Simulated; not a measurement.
Related cells compared by their work function (top / bottom face where they differ).

Cell A: a slab of CoSi2 (Fm-3m) cut along (111), 10 atoms, hexagonal cell of 3.79 Å (12.4 Å²), symmetry P-3m1, 9.2 Å thick under 16 Å of vacuum, in-plane vectors held at the crystal's; planes from bottom to top: Co | Si × 2 | Co | Si × 2 | Co | Si × 2 | Co; all atoms within 0.5 Å of the crystal's sites, so no reconstruction; spin state with PBE: no moments, k-point mesh 9×9×1.
```yaml
crystal:
  lattice:
    - [3.78976, 0.00000, 0.00000]
    - [1.89488, 3.28203, 0.00000]
    - [0.00000, 0.00000, 25.28297]
  atoms:
    - { symbol: Co, position: [0.66667, 0.66667, 0.31843] }
    - { symbol: Co, position: [0.00000, 0.00000, 0.43789] }
    - { symbol: Co, position: [0.33333, 0.33333, 0.56211] }
    - { symbol: Co, position: [0.66667, 0.66667, 0.68157] }
    - { symbol: Si, position: [0.00000, 0.00000, 0.34506] }
    - { symbol: Si, position: [0.33333, 0.33333, 0.47015] }
    - { symbol: Si, position: [0.66667, 0.66667, 0.40601] }
    - { symbol: Si, position: [0.66667, 0.66667, 0.59399] }
    - { symbol: Si, position: [0.00000, 0.00000, 0.52985] }
    - { symbol: Si, position: [0.33333, 0.33333, 0.65494] }
```

Cell B: a slab of CoSi2 (Fm-3m) cut along (111), 12 atoms, hexagonal cell of 3.79 Å (12.4 Å²), symmetry P-3m1, 10.6 Å thick under 16 Å of vacuum, in-plane vectors held at the crystal's; planes from bottom to top: (Si | Co | Si) × 4; all atoms within 0.5 Å of the crystal's sites, so no reconstruction; spin state with PBE: no moments, k-point mesh 9×9×1.
```
CELL_PARAMETERS angstrom
      3.78976     0.00000     0.00000
      1.89488     3.28203     0.00000
      0.00000     0.00000    26.83013
ATOMIC_POSITIONS crystal
  Co 0.66667 0.66667 0.32808
  Co 0.00000 0.00000 0.44307
  Co 0.33333 0.33333 0.55693
  Co 0.66667 0.66667 0.67192
  Si 0.00000 0.00000 0.35630
  Si 0.33333 0.33333 0.30322
  Si 0.33333 0.33333 0.47049
  Si 0.66667 0.66667 0.41370
  Si 0.66667 0.66667 0.58630
  Si 0.00000 0.00000 0.52951
  Si 0.00000 0.00000 0.69678
  Si 0.33333 0.33333 0.64370
```

Cell C: a slab of CoSi2 (Fm-3m) cut along (111), 16 atoms, hexagonal cell of 3.79 Å (12.4 Å²), symmetry P-3m1, 16.3 Å thick under 15 Å of vacuum, in-plane vectors held at the crystal's; planes from bottom to top: Si × 3 | Co | Si × 2 | Co | Si × 2 | Co | Si × 2 | Co | Si × 3; all atoms within 0.5 Å of the crystal's sites, so no reconstruction; spin state with PBE: no moments, k-point mesh 9×9×1.
```xyz
16
Lattice="3.7898 0.0000 0.0000 1.8949 3.2820 0.0000 0.0000 0.0000 31.6320" Properties=species:S:1:pos:R:3 pbc="T T T"
Co     3.7898     2.1880    11.1315
Co     3.7898     0.0000    14.2619
Co     1.8949     1.0940    17.3701
Co     3.7898     2.1880    20.5005
Si     0.0000     0.0000    11.9634
Si     1.8949     1.0940    10.4468
Si     1.8949     1.0940    15.0510
Si     3.7898     2.1880    13.4793
Si     3.7898     2.1880    18.1526
Si     3.7898     0.0000    16.5810
Si     3.7898     0.0000    21.1851
Si     1.8949     1.0940    19.6686
Si     3.7898     2.1880    22.8979
Si     1.8949     1.0940    23.9451
Si     3.7898     2.1880     8.7341
Si     0.0000     0.0000     7.6868
```

All numbers come from an electronic-structure code, plane waves with PAW, the program's default PAW set, cutoff 420 eV. The structures are at rest with PBE, within the held lattices. Neutral cells; Fermi-Dirac smearing of at most 0.05 eV in the solids, energies taken to zero width. The structures are the rest points that the relaxations reached, not proven lowest. Values are for these cell sizes. A dispersion term ran beside these levels; it doesn't touch the electrons. Vacuum level less Fermi level; the slabs are metallic.

**Question.** What does PBE give for the work function (top / bottom face where they differ) of each cell (eV)?

**Answer.** 
```
cell   PBE
----  ----
A     4.33
B     5.01
C     5.21
```

With PBE the top face's value is lowest for A and highest for C.
